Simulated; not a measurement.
Band offsets of GaAs less AlAs at a (111) junction, both in the zinc blende type on the lattice of AlAs, plain interfaces, from a 10/5 superlattice relaxed at PBE. Every level ran on that geometry; hybrids on coarser meshes.

Methods: PBE (plane waves to 420 eV, PAW); HSE06 (plane waves to 420 eV, PAW); HSE06 with spin-orbit coupling (plane waves to 420 eV, PAW). Geometries and values that name no level are of the first. Values not marked SOC have no spin–orbit coupling; PBE gaps are too small against experiment. Its k-point mesh 9×9×1, Fermi–Dirac width 0.01 eV. HSE06 ran on meshes of its own (6×6×2, 6×6×1); its edges and gaps are taken over the mesh and over extra points off it, mostly where PBE has its edges.

| level | valence offset (eV) | conduction offset (eV) | alignment |
|---|---|---|---|
| PBE | +0.47 | -0.85 | type I |
| HSE06 edges, PBE line-up | [?] | [?] | [?] |
| HSE06 | [?] | [?] | – |
| HSE06+SOC | [?] | [?] | [?] |

Question: Some entries are withheld; supply them.

Answer: 
- HSE06 edges, PBE line-up, valence offset (eV): +0.51
- HSE06 edges, PBE line-up, conduction offset (eV): -0.58
- HSE06 edges, PBE line-up, alignment: type I
- HSE06, valence offset (eV): +0.51
- HSE06, conduction offset (eV): -0.59
- HSE06+SOC, valence offset (eV): +0.53
- HSE06+SOC, conduction offset (eV): -0.58
- HSE06+SOC, alignment: type I

Against the last row, PBE's valence offset differs by -0.06 eV and its conduction offset by -0.27 eV (PBE less that row).
